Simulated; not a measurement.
Starting structure for NH2 on the 1x1 (111) surface of fcc Pt, one in a 2x2 cell, started at the site 'bridge Pt-Pt (span 2.8 Å)'.

```
CELL_PARAMETERS angstrom
      5.61443     0.00000     0.00000
     -2.80721     4.86224     0.00000
      0.00000     0.00000    26.00000
ATOMIC_POSITIONS crystal
  Pt 0.16667 0.33333 0.36788
  Pt 0.16667 0.83333 0.36788
  Pt 0.66667 0.33333 0.36788
  Pt 0.66667 0.83333 0.36788
  Pt 0.33333 0.16667 0.45641
  Pt 0.33333 0.66667 0.45641
  Pt 0.83333 0.16667 0.45641
  Pt 0.83333 0.66667 0.45641
  Pt 0.00000 0.00000 0.54359
  Pt 0.00000 0.50000 0.54359
  Pt 0.50000 0.00000 0.54359
  Pt 0.50000 0.50000 0.54359
  Pt 0.16667 0.33333 0.63212
  Pt 0.16667 0.83333 0.63212
  Pt 0.66667 0.33333 0.63212
  Pt 0.66667 0.83333 0.63212
  N  0.16667 0.08333 0.69212
  H  0.31272 0.08333 0.71443
  H  0.02061 0.08333 0.71443
```

Calculation: PBE (plane waves to 420 eV, PAW).

Model: 19-atom slab, 6.9 Å thick at the start under the adsorbate (thin: gaps and levels are the slab's own), 6x6x1 mesh, Fermi-Dirac 0.1 eV, dipole correction, 8 atoms held, the rest relaxed; no symmetry held; no spin, no spin-orbit, no U, no dispersion correction. Held atoms (counted from 1): 1, 2, 3, 4, 5, 6, 7, 8.

Problem. Which atoms move most when this structure relaxes, how far, and what energy is gained?

Solution. the energy falls by 0.59 eV. At the end it is bonded to 2 Pt. In PBE it is, or lies within 0.03 eV of, the lowest of the starts that converged. Moves over a fifth of the largest (Å, atoms counted from 1):

```
atom     Δx     Δy     Δz
----  -----  -----  -----
H19   -0.01  -0.48   0.13
H18   -0.19   0.36   0.09
Pt13  -0.19  -0.10   0.15
Pt14  -0.18  -0.11   0.15
Pt16  -0.20  -0.12  -0.06
N17   -0.12  -0.07   0.11
Pt15  -0.13  -0.07  -0.05
Pt10   0.03   0.02   0.13
```

Path of the relaxation:

| step | E − E_final (eV) | largest force component (eV/Å) |
|---|---|---|
| 1 | 0.592 | 0.784 |
| 2 | 0.181 | 0.487 |
| 3 | 0.053 | 0.806 |
| 4 | 0.014 | 0.361 |
| 5 | 0.005 | 0.125 |
| 6 | 0.000 | 0.022 |
| 7 | 0.000 | 0.022 |
